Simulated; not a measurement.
# By hand: energy of one form of C over another

We look at the energy of one form of C over another. The value is E(A) − E(B), in meV per atom.

A: C (P4₁2₁2), 12 atoms in the cell; this is a structure built by hand that this text hasn't matched to a measured one.
```
CELL_PARAMETERS angstrom
      3.78574     0.00000     0.00000
      0.00000     3.78574     0.00000
      0.00000     0.00000     4.65517
ATOMIC_POSITIONS crystal
  C  0.92428 0.07572 0.75000
  C  0.42428 0.42428 0.00000
  C  0.07572 0.92428 0.25000
  C  0.57572 0.57572 0.50000
  C  0.62075 0.16667 0.53298
  C  0.33333 0.12075 0.78298
  C  0.37925 0.83333 0.03298
  C  0.66667 0.87925 0.28298
  C  0.12075 0.33333 0.21702
  C  0.83333 0.37925 0.96702
  C  0.87925 0.66667 0.71702
  C  0.16667 0.62075 0.46702
```

B: C (graphite, P6₃/mmc), 4 atoms in the cell. Conventional cell: a = b = 2.465 Å, c = 6.742 Å, α = β = 90.00°, γ = 120.00°.

Setting: static, neutral cells (PAW) whose structures rest at the PBE+D3(BJ) level. The program runs with its default PAW set. Other levels take these structures. The lattices are those relaxed with PBE+D3(BJ), so at other levels the solids can be strained, which adds to the spread. No phonons were computed, so the higher form may be unstable once its symmetry is let go.

Total energies of the cells in eV, at zero smearing width. They compare only within one column; the weights balance every element.

```json
[
 {"cell": "A: C (P4₁2₁2)", "atoms": "12", "weight": "+1", "PBE+D3(BJ)": "-3001.36124", "LDA": "-2905.27245"},
 {"cell": "B: C (graphite)", "atoms": "4", "weight": "−3", "PBE+D3(BJ)": "-1004.33912", "LDA": "-971.91362"}
]
```

PBE+D3(BJ): (-3001.36124) − 3 × (-1004.33912) = 11.656 eV; dividing by 12 atoms gives 971 meV/atom.

LDA: (-2905.27245) − 3 × (-971.91362) = 10.468 eV; dividing by 12 atoms gives 872 meV/atom.

What follows from the PBE+D3(BJ) value: Against the thermal energy at 300 K, k_BT = 25.9 meV, the difference of 971.3 meV per atom is 38 k_BT. To turn the order at 1000 K, where k_BT = 86.2 meV, the higher one would need 11 k_B per atom more entropy.
